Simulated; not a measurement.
Starting geometry of a relaxation of a model of amorphous Ti$_{20}$O$_{41}$Zn, as a machine-learned potential (CHGNet) left it. It is a model cell: composition and starting density were chosen by hand, and all elements were melted together.

```
Ti20ZnO41
1.0
    9.13143     0.00000     0.00000
    0.00000     9.13143     0.00000
    0.00000     0.00000     9.13143
Ti O Zn
20 41 1
Direct
  0.91455   0.19864   0.38277
  0.55716   0.65565   0.34594
  0.39130   0.45295   0.76656
  0.90526   0.38639   0.04145
  0.18698   0.78474   0.87735
  0.48877   0.82718   0.74719
  0.20386   0.21439   0.62662
  0.19317   0.67329   0.22953
  0.40945   0.10178   0.91571
  0.87243   0.57627   0.36050
  0.02356   0.51864   0.72002
  0.57974   0.59177   0.00850
  0.55792   0.95698   0.15947
  0.51399   0.17585   0.45603
  0.74410   0.05376   0.91590
  0.16596   0.03395   0.13297
  0.32194   0.87705   0.46241
  0.98221   0.92563   0.64222
  0.68285   0.39928   0.61981
  0.35298   0.37413   0.15967
  0.33767   0.08416   0.53533
  0.20103   0.46936   0.23571
  0.08588   0.93075   0.98820
  0.19840   0.43303   0.66006
  0.84967   0.22016   0.94915
  0.04396   0.46505   0.92827
  0.74519   0.74377   0.34111
  0.47969   0.33254   0.59693
  0.25814   0.21017   0.07327
  0.52936   0.50112   0.21461
  0.07327   0.25841   0.47046
  0.34773   0.68233   0.37260
  0.24545   0.68950   0.04358
  0.83411   0.94663   0.77336
  0.31999   0.24647   0.80355
  0.41694   0.45276   0.97447
  0.88783   0.38419   0.26021
  0.57076   0.14469   0.03689
  0.86687   0.39711   0.70000
  0.02314   0.72185   0.77474
  0.71948   0.22435   0.48085
  0.56428   0.03437   0.78775
  0.97749   0.58788   0.51840
  0.76268   0.52516   0.02561
  0.75788   0.94818   0.09123
  0.37250   0.96465   0.07248
  0.50817   0.79201   0.55293
  0.99224   0.69641   0.23327
  0.34307   0.65908   0.77208
  0.31806   0.93120   0.80971
  0.99016   0.10332   0.21741
  0.17087   0.84280   0.57415
  0.20739   0.90071   0.28787
  0.53080   0.98873   0.35256
  0.43107   0.25837   0.30677
  0.60698   0.75542   0.88649
  0.68037   0.52587   0.46832
  0.07314   0.09378   0.70650
  0.59457   0.49512   0.77855
  0.54488   0.75181   0.15273
  0.90933   0.99014   0.46492
  0.88628   0.89278   0.26088
```

Level of theory: PBE, scalar-relativistic without spin-orbit coupling (plane waves to 420 eV, PAW). Sampling: the zone centre alone; Fermi-Dirac width 0.02 eV; no spin polarisation. The cell may change its volume and shape.

Bonds are counted up to Ti-Ti 3.12 Å, Ti-O 2.44 Å, Ti-Zn 2.90 Å, O-O 1.58 Å, O-Zn 2.26 Å, Zn-Zn 2.68 Å. Two cations that share two anions don't count as bonded, nor two that share one unless they lie closer than Ti-Ti 3.04 Å, Ti-Zn 2.82 Å, Zn-Zn 2.61 Å.

Q: What does the relaxation do?

A: The energy falls by 27 meV/atom in 38 steps, and the largest force component goes from 0.49 to 0.019 eV/Å. The calculation finished and met its thresholds. The volume changes by +6.0 %, to 807.4 Å³ (the energy change holds a step of up to some meV/atom where a fresh plane-wave basis is taken at the new cell). Stress components of up to 0.1 GPa stay. Mean coordination at one set of cut-offs (metal atoms count anions alone where O, N, F or Cl are present): Ti 5.20 to 5.05, O 2.66 to 2.56, Zn 5.00 to 4.00.

Q: Which 6 atoms move most, and how (Å, apart from the cell's own change and a common shift)?

A: 
```json
[
 {"atom": "O51", "dx": "0.12", "dy": "0.69", "dz": "-0.39"},
 {"atom": "Ti18", "dx": "-0.04", "dy": "0.58", "dz": "-0.29"},
 {"atom": "O53", "dx": "-0.10", "dy": "0.63", "dz": "0.10"},
 {"atom": "O30", "dx": "-0.27", "dy": "-0.01", "dz": "0.49"},
 {"atom": "O40", "dx": "0.21", "dy": "-0.34", "dz": "0.35"},
 {"atom": "O32", "dx": "-0.17", "dy": "0.40", "dz": "-0.28"}
]
```
